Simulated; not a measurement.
**P: x(As) = 0.25, 8 atoms, P2_1**

The reference is P in the black-P type structure (space group Cmce, No. 64; a = 3.3022 Å, b = 10.6908 Å, c = 4.4667 Å; layered, stacked along the Cartesian y axis).

The other end (x = 1) is As (space group Cmce, No. 64; a model cell; layered, stacked along the Cartesian y axis): 23.53 Å³/atom, gap zero; this end may not be an ambient phase.

It is then changed as follows: a fraction x = 0.25 of the P sites is given to As, ordered in a cell of 8 atoms (starting symmetry P2_1) and fully relaxed.

The values are results of r2SCAN+rVV10 (PAW, spin-orbit coupling left out), not measurements. Γ-centred 6×7×5 mesh, Fermi–Dirac width 0.05 eV, for the changed cell.

Volume per atom: 20.69 Å³ (base 19.71 Å³)
Density: 3.37 g/cm³ (base 2.61 g/cm³)
Band gap: 0.16 eV (uncertain: the edges found look like a band crossing or inverted bands; the changed cell) (base zero)
Mixing energy: +0.02 eV/atom (to 0.01 eV only: unlike meshes or grids)
Deviation of the volume from the linear (Vegard-type) interpolation: +0.1 %

These are small ordered cells, not random alloys; other orderings at the same x differ. Stability against distortions was not tested. Gaps under 0.05 eV, about the width of the smearing, are given as zero. This is not the structure that As has at room temperature and ambient pressure. A zero or small gap of AsP3 and P can be the functional's error rather than a property of the material.
